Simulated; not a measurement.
Surface energy of the (110) surface of RuAl in its 1x1 cell (cut with top plane Al + Ru, bottom plane Al + Ru), outermost plane spacing 2.12 Å in the ideal cut, worked from total energies, which count from the potentials' own zero.

Calculation: PBE (plane waves to 420 eV, PAW).

Set-up: 14 atoms, Al7Ru7, 12.7 Å thick at the start; mesh 12x9x1; 0.1 eV smearing; dipole correction on; all atoms relaxed; start symmetry kept, larger cells not searched; no spin, no spin-orbit, no U.

```
quantity                                               value
--------------------------------------------  --------------
slab, Al7Ru7                                  -44918.7307 eV
bulk cell, AlRu, on the slab's in-plane mesh   -6417.4688 eV
area of one face                                   12.759 Å²
```

Problem. What surface energy follows, as the mean over the slab's two faces?

Solution. the slab holds N = 7 bulk cells, so E(slab) − N·E(bulk) = 3.551 eV. Divided by 2A = 25.52 Å² this is 139.2 meV/Å², and with 1 eV/Å² = 16.02 J/m², γ = 2.23 J/m².
